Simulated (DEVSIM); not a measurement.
System: Co/ZrO2/p-Ge capacitor, at 400 K.

Layer 1 from the left is ZrO2, thickness (nm) 8.50. Layer 2 from the left is Ge, thickness (nm) 1700, Na (cm⁻³) 1.2e17.

Metal gate on the left, work function 5 eV. Fixed charge at the semiconductor interface -5e11 cm⁻² (in units of +e); interface traps 4.4e12 cm⁻² eV⁻¹, uniform in energy, neutral level at 0.3 of the gap above the valence band.

Constants are typed, rounded textbook-type inputs, not results; the design itself was drawn at random and stands for no fabricated device. Values at 300 K; Nc and Nv go as T^1.5, mobilities as T to minus their exponent, the gap by Varshni's rule with the affinity fixed.

ZrO2: gap (eV) 5.7, affinity (eV) 2.6, permittivity 25. Ge: gap (eV) 0.664, affinity (eV) 4, permittivity 16, Nc (cm⁻³) 1.04e19, Nv (cm⁻³) 6e18, Varshni α (eV/K) 0.000477, Varshni β (K) 235.

Simulated with DEVSIM: 1D Poisson equation in equilibrium, Boltzmann statistics, complete ionisation; no quantum confinement or tunnelling. Metal contacts follow the ideal Schottky-Mott rule: no Fermi-level pinning, no interface dipoles.

Question: What does the simulation give for the minimum of the low-frequency capacitance?

Answer: minimum of the low-frequency capacitance 0.722 μF/cm².
